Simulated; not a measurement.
Consider this model of molten Si24O56Al2P2. The frame is taken from the liquid, at a set temperature of 3500 K (mean kinetic temperature of the stretch 3693 K), run with the CHGNet potential and a short-range wall. O atoms were pushed apart under 1.9 Å during the dynamics, to hinder bonds among them. The volume is set by the preparation, not predicted. It is a model cell: composition and starting density were chosen by hand, and all elements were melted together. The stretch lasted under a few ps.

```
CELL_PARAMETERS angstrom
     10.75554     0.00000     0.00000
      0.00000    10.75554     0.00000
      0.00000     0.00000    10.75554
ATOMIC_POSITIONS crystal
  Si 0.95452 0.75172 0.62707
  Si 0.03389 0.16525 0.53413
  Si 0.79559 0.34487 0.60986
  Si 0.28534 0.96832 0.06215
  Si 0.52043 0.58876 0.41489
  Si 0.73077 0.10372 0.77111
  Si 0.98219 0.00994 0.73520
  Si 0.00769 0.29963 0.79685
  Si 0.02593 0.04421 0.28681
  Si 0.97226 0.90114 0.05584
  Si 0.75072 0.97506 0.23400
  Si 0.39346 0.33596 0.38731
  Si 0.42361 0.97055 0.54965
  Si 0.13986 0.50765 0.13170
  Si 0.75591 0.44509 0.93063
  Si 0.90050 0.62637 0.05490
  Si 0.11714 0.30508 0.30509
  Si 0.29021 0.23049 0.65639
  Si 0.24825 0.74933 0.50838
  Si 0.32859 0.75906 0.93370
  Si 0.56751 0.83287 0.73620
  Si 0.75943 0.59230 0.75156
  Si 0.13770 0.98425 0.84977
  Si 0.46314 0.07921 0.29800
  O  0.12384 0.05742 0.42319
  O  0.39893 0.07914 0.65636
  O  0.12600 0.73456 0.58459
  O  0.62651 0.03788 0.21847
  O  0.88445 0.71656 0.50688
  O  0.90067 0.89402 0.71197
  O  0.65917 0.51301 0.85154
  O  0.11964 0.37406 0.85171
  O  0.69429 0.72848 0.70400
  O  0.51709 0.46293 0.56790
  O  0.36813 0.01787 0.19705
  O  0.08662 0.94920 0.13257
  O  0.63457 0.00053 0.80345
  O  0.76098 0.50386 0.63060
  O  0.33582 0.29721 0.50865
  O  0.94193 0.34853 0.64772
  O  0.94081 0.75919 0.02360
  O  0.48719 0.04287 0.43077
  O  0.05845 0.26943 0.42080
  O  0.70281 0.21150 0.67209
  O  0.99085 0.51154 0.07340
  O  0.75161 0.82005 0.26821
  O  0.97090 0.76822 0.26085
  O  0.04468 0.18836 0.20491
  O  0.07243 0.41510 0.21187
  O  0.30830 0.63690 0.86267
  O  0.46400 0.81767 0.89479
  O  0.15271 0.65153 0.16795
  O  0.44683 0.47249 0.82833
  O  0.87397 0.37223 0.87916
  O  0.13145 0.96304 0.71804
  O  0.79605 0.32104 0.45718
  O  0.26020 0.50939 0.02644
  O  0.16284 0.81822 0.37232
  O  0.48347 0.45643 0.33402
  O  0.78977 0.60764 0.97636
  O  0.65287 0.65517 0.44573
  O  0.33066 0.34721 0.75314
  O  0.34395 0.80637 0.09936
  O  0.31013 0.55027 0.64026
  O  0.26706 0.06123 0.93766
  O  0.83359 0.94791 0.09023
  O  0.98110 0.98721 0.90221
  O  0.20261 0.83546 0.87147
  O  0.47586 0.22863 0.34177
  O  0.26040 0.36433 0.28281
  O  0.13568 0.59629 0.37772
  O  0.33693 0.83992 0.56774
  O  0.55926 0.88025 0.58833
  O  0.37648 0.64341 0.42166
  O  0.03490 0.14946 0.74531
  O  0.87130 0.08163 0.27559
  O  0.91209 0.65688 0.73495
  O  0.91547 0.08037 0.54428
  O  0.16336 0.17783 0.60488
  O  0.84391 0.13321 0.85526
  Al 0.29354 0.46470 0.87226
  Al 0.77530 0.70078 0.37922
  P  0.09397 0.70458 0.31189
  P  0.41688 0.47204 0.67134
```

The numbers are results of PBE, scalar-relativistic without spin-orbit coupling (plane waves to 420 eV, PAW), not measurements. Sampling: the zone centre alone; Fermi-Dirac width 0.1 eV; no spin polarisation.

**Question.** What static pressure (without the ions' kinetic part) does the frame have on this sampling and cutoff?

**Answer.** 0.48 GPa

**Question.** What forces act on the atoms?

**Answer.** 
```csv
atom,Fx,Fy,Fz
Si1,2.19,0.60,1.52
Si2,1.00,-0.12,-4.70
Si3,-1.66,-0.17,-3.31
Si4,1.73,-2.37,3.52
Si5,-4.01,-2.70,1.18
Si6,-0.27,1.10,-0.16
Si7,-4.56,1.74,-2.89
Si8,-3.50,1.21,-1.43
Si9,0.71,4.88,-0.09
Si10,-5.20,0.58,-2.04
Si11,6.60,-2.95,-1.95
Si12,-1.27,5.00,-6.22
Si13,2.21,-1.08,2.63
Si14,3.28,2.81,-4.39
Si15,2.50,-1.25,3.67
Si16,6.81,-0.21,2.84
Si17,2.43,0.82,-9.56
Si18,2.86,-1.22,-4.24
Si19,-2.51,-4.17,-5.62
Si20,-0.59,1.09,0.78
Si21,2.89,1.31,1.86
Si22,0.58,3.18,-2.61
Si23,6.84,-2.48,13.01
Si24,3.24,2.78,-5.98
O25,-2.74,-1.13,-2.87
O26,-2.13,1.74,-0.42
O27,-4.46,-0.02,3.23
O28,-6.22,2.46,1.10
O29,-1.46,0.19,-3.02
O30,-0.49,-4.21,-2.88
O31,-1.32,1.20,-4.35
O32,0.89,-0.27,-0.20
O33,-3.31,0.77,2.46
O34,-0.30,0.31,1.67
O35,-1.23,0.93,-1.27
O36,3.23,1.42,1.69
O37,-1.63,-3.43,-0.86
O38,-0.15,-3.11,0.34
O39,-2.01,-1.34,6.80
O40,2.42,-1.92,2.77
O41,2.23,1.89,-1.28
O42,-1.11,-4.76,4.88
O43,-3.79,-0.15,8.16
O44,0.51,2.61,-0.89
O45,-2.41,2.57,-3.04
O46,-1.27,0.93,1.38
O47,0.49,-2.35,1.48
O48,3.20,-1.29,2.10
O49,-1.88,-4.03,4.70
O50,-0.82,-1.35,-0.69
O51,2.92,1.03,-3.72
O52,-0.41,2.74,2.08
O53,3.87,1.71,-3.50
O54,0.66,-0.34,-0.60
O55,-1.39,-0.56,-9.49
O56,-0.60,0.54,2.05
O57,-2.28,-2.66,2.49
O58,2.15,-0.31,0.47
O59,1.13,1.47,1.30
O60,-5.00,-2.70,-1.97
O61,-5.69,-2.99,0.29
O62,-1.63,-5.63,-4.07
O63,-2.19,3.01,-4.38
O64,-1.31,0.84,-0.40
O65,-1.92,-1.26,0.94
O66,-0.41,0.77,1.05
O67,5.02,-1.67,1.82
O68,0.00,1.85,2.83
O69,1.39,-3.62,-3.95
O70,2.87,-2.41,3.09
O71,-0.30,-3.39,3.69
O72,3.08,5.41,1.06
O73,-2.26,1.03,1.70
O74,0.54,1.91,1.04
O75,-0.73,3.72,3.99
O76,-0.60,-3.83,1.46
O77,-0.96,-1.72,1.83
O78,0.04,-0.32,2.64
O79,3.43,1.22,0.54
O80,-0.47,0.13,-0.36
Al81,-3.36,2.14,2.10
Al82,5.78,4.85,-0.86
P83,0.29,2.57,-5.28
P84,1.79,0.46,3.30
```
(forces in eV/Å)
